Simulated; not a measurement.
# What isotropic strain −1.50 % does to SnSe2

Take SnSe$_{2}$ in the CdI2 type structure (space group P-3m1, No. 164; a = 3.8402 Å, c = 6.0066 Å; layered, stacked along the Cartesian z axis) as the base.

The change: an isotropic linear strain of −1.50 %, atoms relaxed at fixed cell.

The values are results of plane-wave PAW DFT at the PBE-D3(BJ) level (unnamed code 420 eV), scalar-relativistic without spin-orbit coupling, not measurements. Γ-centred 10×10×6 mesh, Fermi–Dirac width 0.05 eV.

| quantity | base | changed | shift |
|---|---|---|---|
| volume per atom | 25.57 Å³ | 24.44 Å³ | -1.13 Å³ |
| space group | P-3m1 (No. 164) | P-3m1 (No. 164) | – |
| shortest interatomic distance | 2.730 Å | 2.711 Å | -0.0195 Å |
| energy relative to the base (free energy F) | 0 meV/atom | +7.0 meV/atom | +7.0 meV/atom |
| pressure (mean of the normal stresses, compression positive) | 0.00 GPa | 2.05 GPa | +2.05 GPa |
| band gap | 0.36 eV | 0.26 eV | -0.10 eV |
| gap character | indirect, K–Γ (79 % along) → k = (0, 0.400, 1/3) in the run's primitive reciprocal basis | indirect, K–Γ (79 % along) → k = (0, 0.400, 1/3) in the run's primitive reciprocal basis | – |
| smallest direct gap | 0.82 eV | 0.99 eV | +0.17 eV |
| mean gap deformation potential ΔEg/Δln V | – | +2.1 eV | – |
| width of the top valence band | 1.99 eV | 2.30 eV | +0.304 eV |
| largest internal atomic displacement | – | 0.036 Å | – |

Final structure:

```
SnSe2
1.0
    3.78257     0.00000     0.00000
   -1.89129     3.27581     0.00000
    0.00000     0.00000     5.91646
Sn Se
1 2
Direct
  0.00000   0.00000   0.00000
  0.33333   0.66667   0.27146
  0.66667   0.33333   0.72854
```

Whether these cells are dynamically stable was not tested. The zero or small gap of SnSe2 under isotropic strain −1.50 % can change with the level of theory.
